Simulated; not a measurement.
## (Zn,Cd)Se: Cd₃Zn₅Se₈

A 32-atom cell of (Zn,Cd)Se started in the zinc blende structure, site fractions Zn 0.625, Cd 0.375, short-range order -0.02 in the first shell of the mixed sites (0 is random, a negative value favours unlike neighbours), space group P1 at the end.

The mixing enthalpy is taken against the end members in the zinc blende type (which need not be the stable form of CdSe), relaxed in the same cell and mesh.

Computed with PBE (plane waves to 420 eV, PAW). Spin–orbit coupling is left out; PBE gaps are too small against experiment. Its k-point mesh 3×3×3, Fermi–Dirac width 0.01 eV.

- volume per atom = 25.70 Å³
- Se–Zn bonds = 2.498 Å on average, from 2.462 to 2.528 (40)
- Cd–Se bonds = 2.661 Å on average, from 2.645 to 2.673 (24)
- mixing enthalpy per site of the mixed sublattice = 22 meV
- departure of the mean lattice parameter from Vegard's line = under 0.15 %, inside the noise of the relaxations
- PBE gap over the mesh and listed points off it = 0.81 eV
- gap bowing from this cell (PBE) = 0.4 eV

```yaml
crystal:
  lattice:
    - [-5.89984, 5.89735, 5.90308]
    - [5.90015, -5.89191, 5.89795]
    - [5.91104, 5.90311, -5.89765]
  atoms:
    - { symbol: Zn, position: [0.00832, 0.25653, 0.75326] }
    - { symbol: Zn, position: [0.99883, 0.49177, 0.49685] }
    - { symbol: Zn, position: [0.99991, 0.75259, 0.24760] }
    - { symbol: Cd, position: [0.24568, 0.00074, 0.75148] }
    - { symbol: Zn, position: [0.01096, 0.00855, 0.01308] }
    - { symbol: Zn, position: [0.24034, 0.24724, 0.49362] }
    - { symbol: Zn, position: [0.24673, 0.49523, 0.24534] }
    - { symbol: Cd, position: [0.49647, 0.74405, 0.75306] }
    - { symbol: Zn, position: [0.24991, 0.74767, 0.00171] }
    - { symbol: Cd, position: [0.49554, 0.99838, 0.48728] }
    - { symbol: Zn, position: [0.49588, 0.24782, 0.24711] }
    - { symbol: Cd, position: [0.75433, 0.50458, 0.75309] }
    - { symbol: Zn, position: [0.49436, 0.50190, 0.00182] }
    - { symbol: Cd, position: [0.75275, 0.74878, 0.49424] }
    - { symbol: Zn, position: [0.75463, 0.00152, 0.25093] }
    - { symbol: Cd, position: [0.75872, 0.25777, 0.01134] }
    - { symbol: Se, position: [0.24937, 0.50205, 0.00267] }
    - { symbol: Se, position: [0.23165, 0.73454, 0.74924] }
    - { symbol: Se, position: [0.23586, 0.00135, 0.48804] }
    - { symbol: Se, position: [0.50051, 0.26445, 0.01254] }
    - { symbol: Se, position: [0.25388, 0.25468, 0.25501] }
    - { symbol: Se, position: [0.48354, 0.47831, 0.74776] }
    - { symbol: Se, position: [0.48675, 0.73547, 0.48697] }
    - { symbol: Se, position: [0.76465, 0.99966, 0.01241] }
    - { symbol: Se, position: [0.50133, 0.99878, 0.22911] }
    - { symbol: Se, position: [0.76277, 0.24753, 0.74984] }
    - { symbol: Se, position: [0.74930, 0.48409, 0.48488] }
    - { symbol: Se, position: [0.01587, 0.76506, 0.01352] }
    - { symbol: Se, position: [0.74893, 0.74936, 0.23279] }
    - { symbol: Se, position: [0.99603, 0.01352, 0.76591] }
    - { symbol: Se, position: [0.99773, 0.24664, 0.49941] }
    - { symbol: Se, position: [0.01844, 0.51941, 0.26811] }
```
